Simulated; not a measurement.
Surface: Si(111) 1x1 surface, 6 top atoms, 3 bilayers, bottom bilayer H-capped and fixed, every top atom capped by Br; cell 11.5 x 6.6 Å; about 7 Å thick over the host's atoms, 18 atoms held. All values below come from PBE-D3(BJ) (plane waves to 420 eV, PAW). k mesh 1 x 2 x 1. The slab states were run without spin polarisation. No spin-orbit coupling. Slab thickness, cell and mesh are as stated and are not converged limits. All energies are electronic energies at 0 K, without vibrations.

End point of the saddle search for this step: BCl3 swaps its Cl for the surface Br. Atoms near the reaction:

```
atom    x (Å)  y (Å)   z (Å)
------  -----  -----  ------
Si(17)  5.769  3.360   9.712
Si(18)  5.783  1.153   8.834
Si(19)  3.864  4.461   8.806
Br(31)  6.523  2.138  11.933
Si(35)  7.666  4.401   8.781
B(a0)   5.772  3.655  13.155
Cl(a1)  7.066  4.399  14.143
Cl(a2)  5.237  4.776  11.648
Cl(a3)  4.350  3.110  14.095
```

### Question
Which atoms move along the unstable mode, and how sharp is the barrier?

### Answer
```tsv
atom	x	y	z (unit mode)
Br(31)	0.17	-0.25	0.54
Cl(a2)	0.05	-0.37	-0.43
B(a0)	0.10	-0.26	0.06
Si(17)	-0.07	0.19	-0.02
```
The curvature along the mode is -1.7 eV/Å^2 (its overall sign is arbitrary for the vector); the point lies 2.34 eV over the start.
